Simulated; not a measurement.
# Se: response to strain

Start from Se (space group P3_121, No. 152; made of chains).

```xyz
3
Lattice="4.5294 0.0000 0.0000 -2.2647 3.9226 0.0000 0.0000 0.0000 5.0424" Properties=species:S:1:pos:R:3 pbc="T T T"
Se     0.9893     0.0000     4.2020
Se    -0.4946     0.8567     0.8404
Se     1.7701     3.0659     2.5212
```

Cartesian axes are those of the cell as printed.

Strains are applied to the cell and any free atomic positions relax; under biaxial strain the out-of-plane vector relaxes too.

Computed with PBE, no spin-orbit coupling, earlier PAW set.

```json
[
 {"variant": "base", "band gap": "1.04 eV", "gap character": "indirect, L → H", "electron mass": "0.16 mₑ along c, 0.37 mₑ across (at H)", "shortest interatomic distance": "4.536 bohr"},
 {"variant": "biaxial strain −2.46 %, plane normal [001], relaxed out of plane", "band gap": "0.90 eV", "gap character": "indirect, L → H", "electron mass": "0.14 mₑ out of plane, 0.29 mₑ in plane (at H)", "shortest interatomic distance": "4.553 bohr"},
 {"variant": "biaxial strain +0.86 %, plane normal [001], relaxed out of plane", "band gap": "1.08 eV", "gap character": "indirect, L → H", "electron mass": "0.17 mₑ out of plane, 0.40 mₑ in plane (at H)", "shortest interatomic distance": "4.531 bohr"},
 {"variant": "biaxial strain +3.29 %, plane normal [001], relaxed out of plane", "band gap": "1.21 eV", "gap character": "indirect, L → H", "electron mass": "0.19 mₑ out of plane, 0.49 mₑ in plane (at H)", "shortest interatomic distance": "4.518 bohr"},
 {"variant": "isotropic strain −1.02 %", "band gap": "1.07 eV", "gap character": "indirect, L → H", "electron mass": "0.16 mₑ along c, 0.35 mₑ across (at H)", "shortest interatomic distance": "4.535 bohr"},
 {"variant": "isotropic strain +0.66 %", "band gap": "1.01 eV", "gap character": "indirect, L → H", "electron mass": "0.16 mₑ along c, 0.39 mₑ across (at H)", "shortest interatomic distance": "4.537 bohr"},
 {"variant": "isotropic strain +4.46 %", "band gap": "0.79 eV", "gap character": "indirect, L → H", "electron mass": "0.16 mₑ along c, 0.48 mₑ across (at H)", "shortest interatomic distance": "4.553 bohr"},
 {"variant": "uniaxial strain ε_xx = +0.59 %", "band gap": "1.04 eV", "gap character": "indirect, M₂ → D", "electron mass": "…", "shortest interatomic distance": "4.534 bohr"},
 {"variant": "uniaxial strain ε_yy = +1.20 %", "band gap": "1.06 eV", "gap character": "indirect, L₂ → D", "electron mass": "0.17 mₑ along z, 0.39 mₑ across (off the base's special points)", "shortest interatomic distance": "4.532 bohr"},
 {"variant": "tensor shear ε_xz = −1.94 %", "band gap": "1.11 eV", "gap character": "indirect, U₂ → k = (1/3, 1/3, -0.429) in the run's primitive reciprocal basis", "electron mass": "–", "shortest interatomic distance": "4.533 bohr"}
]
```

Question: What belongs in the blanks?

Answer: 
- uniaxial strain ε_xx = +0.59 %, electron mass: 0.16 mₑ along z, 0.38 mₑ across (at H)

Masses are band curvatures over ±0.01 Å⁻¹ around the edge. Stability against distortions was not tested. No dispersion term is included, though the crystal is made of layers, chains or molecules, so its spacings can come out too wide. Labels are those of the standard path for the cell's own space group.
